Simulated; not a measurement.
Terminations of the (112) face of tetragonal WSi2 against the chemical potential of W. Δμ(W) runs from -1.02 eV (Si-rich) to 0 (W-rich), a span set by the bulk's formation energy; reservoirs: silicon, bcc W. Values are surface energies in J/m², without vibrational terms. Labels give the top and bottom planes; other terminations than these are not in the comparison.

These are PBE (plane waves to 420 eV, PAW) values and carry that method's errors.

Terminations: Si / Si (stoichiometric); W / W (excess 1 W).

### Question
Which termination is lowest at each limit, and at what surface energy?

### Answer
Si-rich: Si / Si (stoichiometric), 2.40 J/m²; W-rich: Si / Si (stoichiometric), 2.40 J/m².
